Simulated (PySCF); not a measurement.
PySCF 2.14.0, MP2 (frozen core)/def2-svp: Ga2(mu-H)2(Cl)4 ([Cl][GaH][Cl].[Cl][GaH][Cl]), 8 atoms. The geometry is a generated start, not checked to be a minimum at this level.

```yaml
task: mp2
basis: def2-svp
two_electron_scheme: exact four-centre integrals
frozen_core: true
mf.init_guess: minao (default)
mf.DIIS: CDIIS (default)
mf.diis_space: 8 (default)
mf.conv_tol: 1e-09 (default)
basis functions (reference run): 146
```

On 4 threads, 1 BLAS thread. Build: conda-forge: OpenMP (GNU), OpenBLAS with its own threads, libcint, Libxc. Each setting ran once; only counts and results are compared.

Values of mol.max_memory tried: 8000 MB, 4000 MB, 2000 MB, 1000 MB, 500 MB, 300 MB, 200 MB.

Question: Which of these memory settings still run, and by which path?

Answer: It runs down to 200 MB, the lowest tried, with the same result. At 8000 MB: SCF integrals in memory, transformation in memory. From 500 MB down: direct SCF, transformation through a file.

```
mol.max_memory                                               path  peak memory
--------------  -------------------------------------------------  -----------
8000 MB         SCF integrals in memory, transformation in memory     0.68 GiB
4000 MB         SCF integrals in memory, transformation in memory     0.68 GiB
2000 MB         SCF integrals in memory, transformation in memory     0.68 GiB
1000 MB         SCF integrals in memory, transformation in memory     0.68 GiB
500 MB                  direct SCF, transformation through a file     0.55 GiB
300 MB                  direct SCF, transformation through a file     0.55 GiB
200 MB                  direct SCF, transformation through a file     0.55 GiB
```

Peak memory is the kernel's count for the largest process, libraries included and scratch files not. The peak passes the setting at 500 MB, 300 MB, 200 MB: it is no hard cap. MP2's transformation through a file may take 2000 MB even at lower settings.
